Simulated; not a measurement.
Consider a periodic stack without vacuum, rock-salt HfC (0 0 1) on alpha cristobalite (1 1 0) (film strained to the substrate, faces as cut): substrate slab Si14O28, film C20Hf20, surface cells [[0, 1], [-1, 0]] and [[-3, -1], [-1, -2]], film strained by -3.5 and -2.3 %, faces O/O and CHf/CHf as cut (like faces can put a slab off its formula). Its start:

```yaml
crystal:
  lattice:
    - [7.18852, 0.00000, 0.06626]
    - [0.00000, 7.09880, -0.03835]
    - [-0.98795, 2.24442, 22.29770]
  atoms:
    - { symbol: Si, position: [0.20593, 0.72506, 0.06153] }
    - { symbol: Si, position: [0.60729, 0.15134, 0.06142] }
    - { symbol: O, position: [0.10578, 0.89963, 0.09617] }
    - { symbol: O, position: [0.02404, 0.59364, 0.05223] }
    - { symbol: O, position: [0.78960, 0.28497, 0.05194] }
    - { symbol: O, position: [0.71236, 0.95378, 0.09557] }
    - { symbol: Si, position: [0.70678, 0.61734, 0.22001] }
    - { symbol: Si, position: [0.13185, 0.17236, 0.21908] }
    - { symbol: Si, position: [0.41546, 0.41410, 0.14573] }
    - { symbol: Si, position: [0.91322, 0.91622, 0.13536] }
    - { symbol: O, position: [0.54701, 0.76329, 0.23612] }
    - { symbol: O, position: [0.60343, 0.45074, 0.18550] }
    - { symbol: O, position: [0.23270, 0.35531, 0.18394] }
    - { symbol: O, position: [0.36729, 0.61500, 0.10580] }
    - { symbol: O, position: [0.96642, 0.08707, 0.17733] }
    - { symbol: O, position: [0.86712, 0.72347, 0.17877] }
    - { symbol: O, position: [0.29285, 0.01719, 0.23831] }
    - { symbol: O, position: [0.45823, 0.23687, 0.10617] }
    - { symbol: Si, position: [0.21780, 0.63229, 0.38462] }
    - { symbol: Si, position: [0.66195, 0.05868, 0.38362] }
    - { symbol: Si, position: [0.93040, 0.36573, 0.32234] }
    - { symbol: Si, position: [0.42886, 0.87791, 0.28126] }
    - { symbol: O, position: [0.12160, 0.78246, 0.42558] }
    - { symbol: O, position: [0.06849, 0.47695, 0.36528] }
    - { symbol: O, position: [0.81002, 0.22609, 0.36738] }
    - { symbol: O, position: [0.80165, 0.52055, 0.28201] }
    - { symbol: O, position: [0.57609, 0.98949, 0.32163] }
    - { symbol: O, position: [0.29929, 0.74343, 0.32493] }
    - { symbol: O, position: [0.76154, 0.88048, 0.42460] }
    - { symbol: O, position: [0.04187, 0.23948, 0.27869] }
    - { symbol: Si, position: [0.73971, 0.49522, 0.54233] }
    - { symbol: Si, position: [0.16560, 0.09231, 0.54262] }
    - { symbol: Si, position: [0.44508, 0.31900, 0.45879] }
    - { symbol: Si, position: [0.94491, 0.81767, 0.46767] }
    - { symbol: O, position: [0.60960, 0.67654, 0.55179] }
    - { symbol: O, position: [0.63660, 0.35079, 0.49844] }
    - { symbol: O, position: [0.26301, 0.25950, 0.49836] }
    - { symbol: O, position: [0.39184, 0.51927, 0.42081] }
    - { symbol: O, position: [0.97692, 0.00389, 0.50752] }
    - { symbol: O, position: [0.91950, 0.60744, 0.50710] }
    - { symbol: O, position: [0.29481, 0.90311, 0.55242] }
    - { symbol: O, position: [0.49050, 0.14677, 0.41850] }
    - { symbol: C, position: [0.27445, 0.83160, 0.75132] }
    - { symbol: C, position: [0.87658, 0.03565, 0.74528] }
    - { symbol: C, position: [0.07014, 0.42808, 0.74467] }
    - { symbol: C, position: [0.67304, 0.63036, 0.74893] }
    - { symbol: C, position: [0.47264, 0.23192, 0.74691] }
    - { symbol: C, position: [0.15663, 0.16488, 0.62311] }
    - { symbol: C, position: [0.76450, 0.37382, 0.62270] }
    - { symbol: C, position: [0.96281, 0.76292, 0.64476] }
    - { symbol: C, position: [0.56498, 0.96805, 0.64920] }
    - { symbol: C, position: [0.36092, 0.55524, 0.64910] }
    - { symbol: C, position: [0.29410, 0.76595, 0.98142] }
    - { symbol: C, position: [0.89625, 0.96854, 0.95882] }
    - { symbol: C, position: [0.10143, 0.36743, 0.95503] }
    - { symbol: C, position: [0.68865, 0.57074, 0.95582] }
    - { symbol: C, position: [0.50176, 0.15795, 0.98116] }
    - { symbol: C, position: [0.18891, 0.09642, 0.85734] }
    - { symbol: C, position: [0.78262, 0.29983, 0.85295] }
    - { symbol: C, position: [0.98615, 0.69951, 0.85474] }
    - { symbol: C, position: [0.58218, 0.90190, 0.85967] }
    - { symbol: C, position: [0.38458, 0.49751, 0.85946] }
    - { symbol: Hf, position: [0.17490, 0.12967, 0.74941] }
    - { symbol: Hf, position: [0.77197, 0.33195, 0.74871] }
    - { symbol: Hf, position: [0.97312, 0.73166, 0.74808] }
    - { symbol: Hf, position: [0.57471, 0.93171, 0.74990] }
    - { symbol: Hf, position: [0.37276, 0.53078, 0.74944] }
    - { symbol: Hf, position: [0.26874, 0.85392, 0.64237] }
    - { symbol: Hf, position: [0.86018, 0.05771, 0.64130] }
    - { symbol: Hf, position: [0.06440, 0.46988, 0.64137] }
    - { symbol: Hf, position: [0.65559, 0.67366, 0.64197] }
    - { symbol: Hf, position: [0.46197, 0.26395, 0.64071] }
    - { symbol: Hf, position: [0.19055, 0.06959, 0.96201] }
    - { symbol: Hf, position: [0.80682, 0.27328, 0.96216] }
    - { symbol: Hf, position: [0.98492, 0.66085, 0.96241] }
    - { symbol: Hf, position: [0.60230, 0.86520, 0.96282] }
    - { symbol: Hf, position: [0.39596, 0.46678, 0.96409] }
    - { symbol: Hf, position: [0.28405, 0.79753, 0.85555] }
    - { symbol: Hf, position: [0.88552, 0.99918, 0.85583] }
    - { symbol: Hf, position: [0.08428, 0.39929, 0.85439] }
    - { symbol: Hf, position: [0.68422, 0.60018, 0.85512] }
    - { symbol: Hf, position: [0.48551, 0.20100, 0.85521] }
```

The start was prepared with a machine-learned potential, and the result is one local minimum, with the in-plane cell held and forces under 0.04 eV/Å; the film can end far from its bulk form.

Calculation: PBE (plane waves to 420 eV, PAW). Scalar-relativistic, without spin–orbit coupling; the runs are not spin-polarised; PBE gaps are too small against experiment. Its k-point mesh 4×4×1, Fermi–Dirac width 0.05 eV.

Problem. Predict the relaxed interface.

Solution. 
- interface area: 51.0 Å²
- period: 22.08 Å
- gaps between the outermost planes at the two interfaces: 1.60 and 1.60 Å
- Hf–Si contacts across the interfaces within 1.22 times the sum of covalent radii: 12, mean 3.10 Å
- C–Si contacts across the interfaces within 1.22 times the sum of covalent radii: 4, mean 1.98 Å
- Hf–O contacts across the interfaces within 1.22 times the sum of covalent radii: 4, mean 2.02 Å
